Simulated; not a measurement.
GeO2: strain tensor (xx, yy, zz, yz, xz, xy) = (−0.46, +0.62, +0.37, +1.58, −1.25, +0.14) %

Take GeO$_{2}$ in the rutile structure (space group P4_2/mnm, No. 136; a = 4.412 Å, c = 2.871 Å) as the base. Axes: x, y, z lie along a, b, c of the conventional cell.

Now apply this change: strain tensor (xx, yy, zz, yz, xz, xy) = (−0.46, +0.62, +0.37, +1.58, −1.25, +0.14) %; the atoms relax in the strained cell.

All numbers come from r2SCAN, no spin-orbit coupling, earlier PAW set. Γ-centred 8×8×11 mesh, Fermi–Dirac width 0.05 eV.

```tsv
quantity	base	changed	shift
volume per atom	9.32 Å³	9.36 Å³	+0.045 Å³
space group	P4_2/mnm (No. 136)	P-1 (No. 2)	–
shortest interatomic distance	1.878 Å	1.852 Å	-0.026 Å
energy relative to the base (free energy F)	0 meV/atom	+7.9 meV/atom	+7.9 meV/atom
pressure (mean of the normal stresses, compression positive)	0.00 GPa	-1.21 GPa	-1.21 GPa
band gap	2.49 eV	2.40 eV	-0.097 eV
gap character	direct at Γ	direct at Γ	–
electron mass	0.23 mₑ along c, 0.28 mₑ across (at Γ)	0.22 mₑ along z, 0.28 mₑ across (at Γ)	–
valence-band top at Γ (three highest levels, from the VBM)	0.00, -0.82, -0.82 eV	0.00, -0.78, -0.84 eV	–
stress (xx, yy, zz, yz, xz, xy; compression positive)	–	(0.04, -1.51, -2.17, -4.89, 3.90, -0.83) GPa	–
```

Final structure:

```
GeO2
1.0
    4.39208     0.00596    -0.05515
    0.00596     4.43973     0.06949
   -0.03589     0.04522     2.88146
Ge O
2 4
Direct
  0.00000   0.00000   0.00000
  0.50000   0.50000   0.50000
  0.30406   0.30814   0.00014
  0.80395   0.19199   0.49660
  0.19605   0.80801   0.50340
  0.69594   0.69186   0.99986
```

Masses are band curvatures over ±0.01 Å⁻¹ around the edge. Stability against distortions was not tested. k-point labels follow each cell's own Brillouin zone.
